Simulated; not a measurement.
An input (PBE, no SOC):

Input:
```yaml
crystal:
  lattice:
    - [0.0276113704, 3.2106244615, 3.2106244615]
    - [3.2106244615, 0.0276113704, 3.2106244615]
    - [3.2382358319, 3.2382358319, 0]
  atoms:
    - { symbol: Mg, position: [0.25, 0.25, 0.25] }
    - { symbol: Mg, position: [0.75, 0.75, 0.75] }
    - { symbol: Ge, position: [0, 0, 0] }
basis: { ecutwfc: 420, ecutrho_ratio: 4, xc_grid: 2, fft_grid_basis: typed }
kpoints: { mp_grid: { grid: [9, 9, 9] } }
hamiltonian:
  xc: pbe
  dispersion: none
  pseudopotentials: { kind: paw }
scf: { occupations: { method: fermi_dirac, width: 0.05 }, convergence: { dr2_threshold: 0.0000000003 } }
relax: { f_tol: 0.005, max_steps: 50 }
output: { forces: true, stress: true }
checkpoint: { write: state.ck, write_every: 1000 }
```

Which symmetry and how many k-points will the program report, and about how many plane waves at Γ?

Space group Immm (ITA 71) with 8 operations, k-points 125 of 729, and 1287 plane waves at Γ.

The cells carry an imposed strain or load. No phonon test of stability was made. The cell was made from Mg2Ge in the anti-fluorite structure (space group Fm-3m, No. 225) by this change: tensor shear ε_xy = +0.86 %.
